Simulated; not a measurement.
# Predicting a run: zincblende GaP (F-43m), biaxial stress in the (001) plane (tension)

Cell and atoms relaxed with PBEsol to each stress σ (compression positive); gaps by PBE with spin-orbit coupling, rigid bands (plane waves, PAW). Unloaded cell: a = 3.8456 Å, b = 3.8456 Å, c = 3.8456 Å, α = 60.00°, β = 60.00°, γ = 60.00°.

| σ (GPa) | strain along [100] (%) | gap (eV) |
|---|---|---|
| 0 | 0 | 1.555 |
| -1.40 | 1.02 | 1.408 |
| -4.20 | 3.34 | 1.056 |
| -5.60 | 4.65 | 0.859 |

Task: Fit E_g = 1.555 eV + aσ + bσ² and ε = cσ + dσ² to the loaded rows by least squares.

Result: a = 0.100 eV/GPa, b = -0.00433 eV/GPa²; c = -0.693 %/GPa, d = 0.0246 %/GPa².

Task: One run was withheld, at σ = -2.80 GPa. Predict its gap and its strain along [100], then set them beside the run.

Result: E_g = 1.555 + (0.100)(-2.80) + (-0.00433)(-2.80)² = 1.241 eV and ε = (-0.693)(-2.80) + (0.0246)(-2.80)² = 2.13 %. The run gave 1.238 eV and 2.14 %, misses of 0.003 eV and 0.01 percentage points.

Gaps are resolved to about 0.01 eV; third decimals are kept for the arithmetic. Every relaxation keeps the zincblende phase (space group I-4m2 under this load), so a transition, a distortion that breaks the symmetry or fracture can't show.
